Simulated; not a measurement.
**H2O on monolayer 1H MoS2, one in a 3x3 cell, started at the site 'bridge S-S (span 3.2 Å)'**

Host crystal: monolayer 1H MoS2, with a band gap (PBE, scalar-relativistic without spin-orbit coupling).

Method: HSE06, at the PBE geometry (plane waves to 420 eV, PAW).

Set-up: 30 atoms; mesh 2x2x1; 0.01 eV smearing; dipole correction on; single point; no symmetry held, on the structure that PBE left; no spin, no spin-orbit, no U, no dispersion correction. At the end no host atom lies within bonding distance. In PBE it is, or lies within 0.03 eV of, the lowest of the starts that converged; the order may differ at this level.

```
Item                                                                                                                   Result
--------------------------------------------------------------------------------------  -------------------------------------
adsorption energy against H2O(g) at the same level                                                                  -0.033 eV
change of the step from the bottom to the top vacuum level, against the clean slab                                    0.15 eV
height of the binding atom over the mean of the host atoms within 0.3 Å of the top one                             6.213 bohr
nearest host atoms of the binding atom                                                  S at 3.62 Å, S at 3.75 Å, S at 4.02 Å
cost                                                                                                  roughly 80 core-minutes
```

A negative adsorption energy means that the adsorbate is more stable on the surface than in its reference.
